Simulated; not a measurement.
A structure of WSe2 on WSe2 (WSe2 trigonal-prismatic (1H); facing atoms over hollows or bridges) off equilibrium:

```yaml
crystal:
  lattice:
    - [3.28548, 0.00000, 0.00000]
    - [-1.64274, 2.84531, 0.00000]
    - [0.00000, 0.00000, 28.02000]
  atoms:
    - { symbol: Se, position: [0.66667, 0.33333, 0.32120] }
    - { symbol: W, position: [0.33333, 0.66667, 0.38116] }
    - { symbol: Se, position: [0.66667, 0.33333, 0.44111] }
    - { symbol: Se, position: [0.50000, 0.66667, 0.55889] }
    - { symbol: W, position: [0.83333, 0.33333, 0.61884] }
    - { symbol: Se, position: [0.50000, 0.66667, 0.67880] }
```

Level of theory: PBE+D3(BJ) (plane waves to 420 eV, PAW). No spin–orbit coupling. Its k-point mesh 12×12×1, Fermi–Dirac width 0.01 eV. A dipole correction is on.

Q: What forces act on the atoms (eV/Å, in the order given)?

A: 
```
atom      Fx      Fy      Fz
----  ------  ------  ------
Se1   -0.003   0.000  -0.070
W2     0.021  -0.005   0.028
Se3    0.032  -0.015   0.109
Se4   -0.032   0.015  -0.109
W5    -0.021   0.005  -0.028
Se6    0.003   0.000   0.070
```
